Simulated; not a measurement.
# A computed series for BaS: response to strain

Take BaS in the rock salt structure (space group Fm-3m, No. 225) as the base.

```xyz
2
Lattice="0.0000 3.2144 3.2144 3.2144 0.0000 3.2144 3.2144 3.2144 0.0000" Properties=species:S:1:pos:R:3 pbc="T T T"
Ba     0.0000     0.0000     0.0000
S      3.2144     3.2144     3.2144
```

Cartesian axes are those of the cell as printed.

Strains are applied to the cell and any free atomic positions relax.

Method: PBE (PAW; 420 eV plane waves; spin-orbit coupling left out).

Notes on the quantities. energy relative to the base: free energy F.

```
case                            band gap  energy relative to the base    gap character  shortest interatomic distance
------------------------------  --------  ---------------------------  ---------------  -----------------------------
base                             2.23 eV                   0 meV/atom                –                     6.074 bohr
uniaxial strain ε_zz = −3.00 %   2.10 eV                +9.5 meV/atom  indirect, Γ → M                     5.892 bohr
uniaxial strain ε_zz = −2.50 %   2.13 eV                          ___  indirect, Γ → M                     5.922 bohr
uniaxial strain ε_zz = −1.00 %   2.19 eV                          ___  indirect, Γ → M                     6.014 bohr
uniaxial strain ε_zz = −0.50 %   2.21 eV                +0.2 meV/atom  indirect, Γ → M                     6.044 bohr
uniaxial strain ε_zz = +0.50 %   2.23 eV                +0.2 meV/atom  indirect, Γ → X                     6.074 bohr
uniaxial strain ε_zz = +1.50 %   2.24 eV                +2.0 meV/atom  indirect, Γ → X                     6.074 bohr
uniaxial strain ε_zz = +2.00 %   2.24 eV                +3.4 meV/atom  indirect, Γ → X                     6.074 bohr
uniaxial strain ε_zz = +2.50 %   2.24 eV                +5.2 meV/atom  indirect, Γ → X                     6.074 bohr
uniaxial strain ε_zz = +3.00 %   2.24 eV                +7.4 meV/atom  indirect, Γ → X                     6.074 bohr
```

Fill in the withheld entries from the trend.


- uniaxial strain ε_zz = −2.50 %, energy relative to the base: +6.5 meV/atom
- uniaxial strain ε_zz = −1.00 %, energy relative to the base: +1.0 meV/atom

Stability against distortions was not tested. k-point labels follow each cell's own Brillouin zone.
